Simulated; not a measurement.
Consider the following.

```xyz
2
Lattice="4.0532 0.0000 0.0000 0.0000 4.0532 0.0000 0.0000 0.0000 4.1748" Properties=species:S:1:pos:R:3 pbc="T T T"
Tl     0.0000     0.0000     0.0000
Br     2.0266     2.0266     2.0874
```

No spin polarisation.

Calculations: DFT with PBE, PAW potentials and a 420 eV plane-wave cutoff, no spin-orbit coupling. Settings: 8×8×8 k-points, 0.05 eV Fermi–Dirac smearing.

Predict the hole mass, smallest direct gap, band gap and stress.


- Hole mass: 0.34 mₑ along k, 0.55 mₑ across (at X)
- Smallest direct gap: 2.03 eV
- Band gap: 1.95 eV
- Stress (xx, yy, zz, yz, xz, xy; compression positive): (-0.32, -0.32, -1.01, 0.00, 0.00, 0.00) GPa

With Tl present, leaving out spin-orbit coupling can change the band edges. The cells carry an imposed strain or load. Effective masses come from finite differences of ±0.01 Å⁻¹. Along k means along the line from Γ to the band edge. Stability against distortions was not tested. The cell was made from TlBr in the CsCl type structure (space group Pm-3m, No. 221) by this change: uniaxial strain ε_zz = +3.00 %.
